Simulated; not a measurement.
**How the smallest direct gap on the k points sampled of cubic perovskite CsPbF3 moves with the method**

No measured value is used here.

| level (code) | value (eV) |
|---|---|
| HSE06 | 3.76 |
| PBE0 | 4.44 |
| G0W0@HSE06 | 5.32 |

Computed values are for a static lattice. Spin–orbit coupling is included only where a level's name says +SOC; with heavier elements it mostly lowers gaps and can invert bands.  G0W0@HSE06: filled d or f shells below the valence bands can shift G0W0 gaps through exchange with them, which wasn't tested here. G0W0@HSE06: GW on a hybrid start was not checked against another program. Values are at the PBEsol cell; G0W0@HSE06 at the measured cell. The program's density-functional and Hartree–Fock values are scalar-relativistic unless marked +SOC, with PAW data made under PBE.

The program is a first-principles code.
